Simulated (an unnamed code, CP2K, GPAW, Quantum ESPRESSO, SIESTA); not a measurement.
# Code comparison for ScCd₃ (P6_3/mmc, 8 atoms in the cell)

Self-consistent single point.

```
CELL_PARAMETERS angstrom
      6.29508     0.00000     0.00000
     -3.14754     5.45170     0.00000
      0.00000     0.00000     4.80242
ATOMIC_POSITIONS crystal
  Sc 0.33333 0.66667 0.25000
  Sc 0.66667 0.33333 0.75000
  Cd 0.83410 0.66820 0.25000
  Cd 0.16590 0.33180 0.75000
  Cd 0.16590 0.83410 0.75000
  Cd 0.83410 0.16590 0.25000
  Cd 0.33180 0.16590 0.25000
  Cd 0.66820 0.83410 0.75000
```

All programs got the same cell, k-point mesh and kind of occupations (in the unnamed code's words: kpoints.mp_grid.grid = 4 4 5; scf.occupations.method = fermi_dirac; scf.occupations.width = 0.136 eV); potentials, basis and cutoffs are each program's usual ones.

| code | model | pressure (GPa) | largest force (eV/Å) | k-points | cutoff |
|---|---|---|---|---|---|
| CP2K | PBEsol, GPW, DZVP-MOLOPT-SR-GTH basis, GTH-PBE potentials (GTH_POTENTIALS) | 0.59 | 0.063 | 42 | grid 600 Ry |
| Quantum ESPRESSO | PBEsol, GBRV 1.5 ultrasoft (PBESOL) pseudopotentials | -0.99 | 0.035 | 12 | 50 Ry |
| SIESTA | GGA PBEsol, numerical atomic orbitals DZP, PseudoDojo PBEsol standard norm-conserving potentials (rewritten from UPF to PSML) | -4.20 | 0.040 | 44 | grid 350 Ry |
| GPAW | PBEsol, GPAW PAW datasets PBEsol (made by gpaw-setup) | -0.90 | 0.020 | 12 | 850 eV |
| unnamed code | PBEsol, PAW files made with PBE | -0.52 | 0.026 | 12 | default |

The spread over the programs that give each value: pressure within 4.79 GPa; size of the largest force within 0.043 eV/Å. The sizes hide a difference in direction: on the first Cd atom listed, SIESTA's force points along +y, those of the other programs along -y.

The starting cell comes from a database of computed structures (which also holds hypothetical and non-ambient phases and stackings), without a prior relaxation at this level. Its lattice was rescaled by a random factor within 2.5 % of one.

Problem. Why do the programs differ, and what cannot be compared?

Solution. Differences of this kind can come from the potentials, where these differ, and from what each basis and cutoff leave unconverged. The valence holds different numbers of electrons (CP2K 94, Quantum ESPRESSO 94, SIESTA 142, GPAW 94, the unnamed code 142). The zero of total energies and Fermi levels follows the potentials and each program's conventions, so they are not compared here. CP2K and SIESTA use small atom-centred bases, whose incompleteness enters pressures, forces and empty levels differently from a plane-wave cutoff. The unnamed code's pressure is given at a fixed set of plane waves, as the other plane-wave codes print theirs. The programs reduce the same mesh by symmetry to different extents, which changes the work and not the result. In the pressure, CP2K (by 1.49) and SIESTA (by 3.29) lie more than 1 GPa from the median of the plane-wave programs.

Left out of this page: ABINIT (stopped by limits of time or memory); FLEUR (with a known weakness of the program).

Keys are those of the unnamed code.
